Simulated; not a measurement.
A run: Cu with a change (biaxial strain −0.83 %, plane normal [111], relaxed out of plane); DFT with PBE, PAW potentials and a 420 eV plane-wave cutoff, spin-orbit coupling left out.

Input:

Input:
```yaml
crystal:
  lattice:
    - [2.5454049434, 0, 0]
    - [1.2727024717, 2.2043853439, 0]
    - [1.2727024717, -0.7347951146, 2.1044060081]
  atoms:
    - { symbol: Cu, position: [0, 0, 0] }
basis: { ecutwfc: 420, ecutrho_ratio: 4, xc_grid: 2, fft_grid_basis: typed }
kpoints: { mp_grid: { grid: [31, 31, 31] } }
hamiltonian:
  xc: pbe
  dispersion: none
  pseudopotentials: { kind: paw }
scf: { occupations: { method: fermi_dirac, width: 0.1 } }
relax: { f_tol: 0.005, max_steps: 50, cell: { stress_tol: 0.01, fix: [a, b, gamma] } }
output: { forces: true, stress: true }
checkpoint: { write: state.ck, write_every: 1000 }
```

Output (explanatory and most iteration lines left out):

```
Relaxation: its limit of steps is 50 (relax.max_steps)
Pseudopotential: Cu, paw, valence charge 19
Crystal: 1 atoms, lattice volume = 11.808 Å³
Basis set: ecut = 420 eV, 259 PW (Γ), exchange–correlation on 36×36×36 points (8 copies of the dense FFT grid, shifted against one another)
Bands: 14, of which v1, the nominal top of the filled ones, is band 10 counted from 1 (9 counted from 0)
Symmetry: 12 space group operations
Space group: R-3m (ITA 166), of the structure as read, at distance tolerance 2.3e-5 Å
k-points: 2736 of 29791
Functional: x = pbe(κ = 0.804, μ = 0.2195149727645171), c = pbe(β = 0.06672455060314922)
SCF iter   1: F=—  HF=-6625.177618 eV  |F-HF|=—  |Δ(HF+E_count)|=         —  Δρ=7.28e-4  dr2=1.50e-5  ethr=1.77e-3  ⟨swp⟩=5.3  Hψ=190931  notcnv=0
SCF iter   2: F=—  HF=-6625.177742 eV  |F-HF|=—  |Δ(HF+E_count)|=   1.24e-4  Δρ=3.76e-4  dr2=4.00e-6  ethr=7.89e-8  ⟨swp⟩=3.1  Hψ=98039  notcnv=0
SCF 1 converged in 6 iterations: F = -6625.177757 eV  dr2 = 1.22e-12
relax step   1: F+E_penalty+E_count = -6625.17775671 eV  Δ(F+E_penalty+E_count) = +0.000e0 eV  max|allowed force component| = 0.000e0 eV/Å  Δτ_max = 0.0000 Å  P = +1.847 GPa  Ω = 11.808 Å³  fix = [a, b, gamma]  reactions: a +2.538, b +2.538 GPa  (6 SCF iters, dr2 threshold 1.00e-7 eV, accepted)
[... steps on the carried basis left out ...]
relax step   3: F+E_penalty+E_count = -6625.17777179 eV  Δ(F+E_penalty+E_count) = -1.302e-6 eV  max|allowed force component| = 0.000e0 eV/Å  Δτ_max = 0.0000 Å  P = +1.580 GPa  Ω = 11.830 Å³  energy of the carried Pulay correction = -1.698e-5 eV  fix = [a, b, gamma]  reactions: a +2.369, b +2.369 GPa  (6 SCF iters, dr2 threshold 1.00e-7 eV, accepted)
Crystal: 1 atoms, lattice volume = 11.830 Å³
SCF iter   1: F=—  HF=-6625.177791 eV  |F-HF|=—  |Δ(HF+E_count)|=         —  Δρ=5.98e-6  dr2=6.20e-10  ethr=1.40e-10  ⟨swp⟩=4.1  Hψ=332950  notcnv=0
SCF iter   2: F=—  HF=-6625.177790 eV  |F-HF|=—  |Δ(HF+E_count)|=   8.81e-7  Δρ=3.40e-6  dr2=4.55e-10  ethr=3.26e-12  ⟨swp⟩=2.0  Hψ=62124  notcnv=0
SCF 4 converged in 9 iterations: F = -6625.177790 eV  dr2 = 7.32e-22
SCF converged after 9 iterations
Free energy (F): -6625.177790 eV
Internal energy: -6625.167548 eV  (E = F + TS)
E sigma→0 (E₀):  -6625.172669 eV
Entropy (-TS):   -0.010241 eV (-10.241 meV/atom)
Fermi energy:    16.753104 eV
--- Forces (eV/Å), atoms counted from 1 ---
  atom   1  Cu     0.00000000     0.00000000     0.00000000
--- Stress (GPa, compression-positive) ---
        2.367041       0.000000       0.000000
       -0.000000       2.367041      -0.000000
        0.000000      -0.000000      -0.002345
  P = ⅓ Tr σ = 1.5772 GPa (15.772 kbar)
--- Relaxed structure (3 steps of the walk, 3 accepted, 1 SCFs on fresh bases) ---
  cell:  # Å, volume = 11.8300 Å³
    - [2.5454049433983306, -6.848674466337351e-41, 1.5697585797320758e-33]
    - [1.2727024716991653, 2.2043853439014454, -1.7458423678505684e-11]
    - [1.2727024716991653, -0.7347951146171174, 2.1083301210353467]
  atoms:
    - { symbol: Cu, position: [0.0, 0.0, 0.0] }
```

Stability against distortions was not tested. All final runs are without spin polarisation. The cell was made from Cu in the fcc (Cu type) structure (space group Fm-3m, No. 225) by this change: biaxial strain −0.83 %, plane normal [111], relaxed out of plane.
